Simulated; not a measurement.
Consider this model of beta Ga2O3, O vacancy. The frame is taken from a snapshot of dynamics held at 1500 K (mean kinetic temperature of the stretch 1489 K), run with the CHGNet potential and a short-range wall. The name is that of the starting crystal, which the dynamics can distort; the cell is held at a set size, which can lie a per cent or two off the relaxed lattice, and any defect was built in by hand and is neutral. The stretch lasted under a few ps.

```yaml
crystal:
  lattice:
    - [12.63511, 0.00000, 0.00000]
    - [0.00000, 9.38406, 0.00000]
    - [-2.82300, 0.00000, 11.58557]
  atoms:
    - { symbol: Ga, position: [0.09859, 0.00305, 0.40836] }
    - { symbol: Ga, position: [0.44654, 0.14167, 0.20282] }
    - { symbol: Ga, position: [0.15466, 0.13157, 0.12504] }
    - { symbol: Ga, position: [0.34499, 0.02829, 0.33766] }
    - { symbol: O, position: [0.12870, 0.97285, 0.04975] }
    - { symbol: O, position: [0.32799, 0.18371, 0.44585] }
    - { symbol: O, position: [0.18408, 0.99718, 0.28108] }
    - { symbol: O, position: [0.29854, 0.18098, 0.21624] }
    - { symbol: O, position: [0.50997, 0.99206, 0.13831] }
    - { symbol: O, position: [0.01127, 0.15620, 0.36050] }
    - { symbol: Ga, position: [0.62937, 0.20308, 0.41116] }
    - { symbol: Ga, position: [0.90955, 0.96558, 0.05491] }
    - { symbol: Ga, position: [0.65757, 0.97431, 0.12812] }
    - { symbol: Ga, position: [0.83834, 0.12180, 0.33351] }
    - { symbol: O, position: [0.66490, 0.15528, 0.05827] }
    - { symbol: O, position: [0.81704, 0.99635, 0.45243] }
    - { symbol: O, position: [0.66376, 0.17155, 0.28154] }
    - { symbol: O, position: [0.82376, 0.96980, 0.22138] }
    - { symbol: O, position: [0.96864, 0.13067, 0.12304] }
    - { symbol: O, position: [0.49912, 0.06316, 0.36027] }
    - { symbol: Ga, position: [0.07256, 0.00079, 0.89857] }
    - { symbol: Ga, position: [0.39327, 0.18805, 0.60309] }
    - { symbol: Ga, position: [0.12752, 0.15130, 0.64990] }
    - { symbol: Ga, position: [0.38312, 0.97921, 0.82106] }
    - { symbol: O, position: [0.18205, 0.01211, 0.55664] }
    - { symbol: O, position: [0.15067, 0.01396, 0.78240] }
    - { symbol: O, position: [0.34715, 0.17777, 0.74317] }
    - { symbol: O, position: [0.49099, 0.02864, 0.62457] }
    - { symbol: O, position: [0.98816, 0.16768, 0.89896] }
    - { symbol: Ga, position: [0.61312, 0.17904, 0.88631] }
    - { symbol: Ga, position: [0.91467, 0.00617, 0.59775] }
    - { symbol: Ga, position: [0.63944, 0.00345, 0.65063] }
    - { symbol: Ga, position: [0.84371, 0.17009, 0.82742] }
    - { symbol: O, position: [0.65942, 0.17544, 0.56803] }
    - { symbol: O, position: [0.83492, 0.98670, 0.90950] }
    - { symbol: O, position: [0.69271, 0.15069, 0.77836] }
    - { symbol: O, position: [0.83268, 0.02990, 0.70165] }
    - { symbol: O, position: [0.97892, 0.19583, 0.60675] }
    - { symbol: O, position: [0.52601, 0.01290, 0.88814] }
    - { symbol: Ga, position: [0.09789, 0.37307, 0.41597] }
    - { symbol: Ga, position: [0.40859, 0.48797, 0.10580] }
    - { symbol: Ga, position: [0.16516, 0.49442, 0.17569] }
    - { symbol: Ga, position: [0.32858, 0.34521, 0.34275] }
    - { symbol: O, position: [0.14461, 0.31043, 0.06422] }
    - { symbol: O, position: [0.32802, 0.53410, 0.46954] }
    - { symbol: O, position: [0.17752, 0.40040, 0.31835] }
    - { symbol: O, position: [0.32888, 0.46877, 0.22728] }
    - { symbol: O, position: [0.47928, 0.31347, 0.13732] }
    - { symbol: O, position: [0.01263, 0.53520, 0.37210] }
    - { symbol: Ga, position: [0.59210, 0.51870, 0.40839] }
    - { symbol: Ga, position: [0.91069, 0.31003, 0.11396] }
    - { symbol: Ga, position: [0.64546, 0.30985, 0.15427] }
    - { symbol: Ga, position: [0.84841, 0.48857, 0.34980] }
    - { symbol: O, position: [0.62871, 0.47870, 0.06324] }
    - { symbol: O, position: [0.83456, 0.32422, 0.43339] }
    - { symbol: O, position: [0.68151, 0.50265, 0.30035] }
    - { symbol: O, position: [0.81421, 0.34626, 0.18603] }
    - { symbol: O, position: [0.99726, 0.48807, 0.13487] }
    - { symbol: O, position: [0.51311, 0.35571, 0.39352] }
    - { symbol: Ga, position: [0.09436, 0.32235, 0.91538] }
    - { symbol: Ga, position: [0.39413, 0.51507, 0.61494] }
    - { symbol: Ga, position: [0.15723, 0.50213, 0.67741] }
    - { symbol: Ga, position: [0.34572, 0.33677, 0.82822] }
    - { symbol: O, position: [0.14277, 0.31616, 0.56922] }
    - { symbol: O, position: [0.33830, 0.45298, 0.95561] }
    - { symbol: O, position: [0.18937, 0.31017, 0.80279] }
    - { symbol: O, position: [0.31956, 0.46892, 0.71434] }
    - { symbol: O, position: [0.49815, 0.34664, 0.63162] }
    - { symbol: O, position: [0.00694, 0.49822, 0.85955] }
    - { symbol: Ga, position: [0.60413, 0.48641, 0.90782] }
    - { symbol: Ga, position: [0.89931, 0.36215, 0.58752] }
    - { symbol: Ga, position: [0.65645, 0.35424, 0.67166] }
    - { symbol: Ga, position: [0.85906, 0.49029, 0.86479] }
    - { symbol: O, position: [0.65987, 0.49767, 0.55911] }
    - { symbol: O, position: [0.82312, 0.33694, 0.95028] }
    - { symbol: O, position: [0.68094, 0.48020, 0.79418] }
    - { symbol: O, position: [0.83421, 0.33961, 0.72264] }
    - { symbol: O, position: [0.99560, 0.51255, 0.60325] }
    - { symbol: O, position: [0.52156, 0.32006, 0.87681] }
    - { symbol: Ga, position: [0.10119, 0.70317, 0.39627] }
    - { symbol: Ga, position: [0.40666, 0.83790, 0.09845] }
    - { symbol: Ga, position: [0.17599, 0.81472, 0.14046] }
    - { symbol: Ga, position: [0.33206, 0.67006, 0.37283] }
    - { symbol: O, position: [0.19150, 0.63668, 0.06202] }
    - { symbol: O, position: [0.37384, 0.86545, 0.42626] }
    - { symbol: O, position: [0.17729, 0.68880, 0.28273] }
    - { symbol: O, position: [0.32556, 0.84096, 0.20286] }
    - { symbol: O, position: [0.48686, 0.64221, 0.14444] }
    - { symbol: O, position: [0.00776, 0.84287, 0.39344] }
    - { symbol: Ga, position: [0.57344, 0.86623, 0.38914] }
    - { symbol: Ga, position: [0.89144, 0.64121, 0.09507] }
    - { symbol: Ga, position: [0.64229, 0.64406, 0.18315] }
    - { symbol: Ga, position: [0.82393, 0.83824, 0.34098] }
    - { symbol: O, position: [0.63218, 0.80818, 0.04179] }
    - { symbol: O, position: [0.83465, 0.68143, 0.45069] }
    - { symbol: O, position: [0.64816, 0.80708, 0.28502] }
    - { symbol: O, position: [0.80380, 0.65080, 0.21200] }
    - { symbol: O, position: [0.00515, 0.82340, 0.12098] }
    - { symbol: O, position: [0.52143, 0.66616, 0.40878] }
    - { symbol: Ga, position: [0.08059, 0.65184, 0.90443] }
    - { symbol: Ga, position: [0.40640, 0.86187, 0.58823] }
    - { symbol: Ga, position: [0.17526, 0.85418, 0.66728] }
    - { symbol: Ga, position: [0.34040, 0.64248, 0.86137] }
    - { symbol: O, position: [0.17309, 0.67322, 0.57947] }
    - { symbol: O, position: [0.37001, 0.83625, 0.94490] }
    - { symbol: O, position: [0.18672, 0.63079, 0.80406] }
    - { symbol: O, position: [0.34927, 0.83105, 0.71540] }
    - { symbol: O, position: [0.49128, 0.68237, 0.61100] }
    - { symbol: O, position: [0.00157, 0.81010, 0.86218] }
    - { symbol: Ga, position: [0.59168, 0.79234, 0.87515] }
    - { symbol: Ga, position: [0.92092, 0.72035, 0.57959] }
    - { symbol: Ga, position: [0.65770, 0.68633, 0.61671] }
    - { symbol: Ga, position: [0.82705, 0.82805, 0.79875] }
    - { symbol: O, position: [0.66524, 0.87278, 0.53915] }
    - { symbol: O, position: [0.82794, 0.66869, 0.93092] }
    - { symbol: O, position: [0.66494, 0.84166, 0.76360] }
    - { symbol: O, position: [0.81887, 0.67317, 0.69579] }
    - { symbol: O, position: [0.03061, 0.86248, 0.62285] }
    - { symbol: O, position: [0.49790, 0.64152, 0.87687] }
```

Level of theory: PBE, scalar-relativistic without spin-orbit coupling (plane waves to 420 eV, PAW). Sampling: the zone centre alone; Fermi-Dirac width 0.01 eV; collinear spin, started from moments on atoms next to the defect (it ended at a net 0.0 μB; no other start was tried, so the spin state can be metastable).

What static pressure (without the ions' kinetic part) does the frame have on this sampling and cutoff?

2.34 GPa

Which atoms bear the largest forces, and how large is the r.m.s. force component?

O99 (7.03 eV/Å along [-0.48, 0.86, -0.18]), O57 (5.19 eV/Å along [-0.63, 0.07, 0.77]), Ga61 (5.12 eV/Å along [0.99, 0.11, -0.02]), Ga50 (5.10 eV/Å along [0.46, -0.82, -0.33]), O118 (4.93 eV/Å along [-0.98, -0.03, -0.17]), Ga111 (4.85 eV/Å along [0.33, -0.58, 0.74]), Ga3 (4.65 eV/Å along [-0.32, 0.33, 0.89]), Ga11 (4.51 eV/Å along [-0.66, 0.35, 0.67]). The r.m.s. component is 1.44 eV/Å.
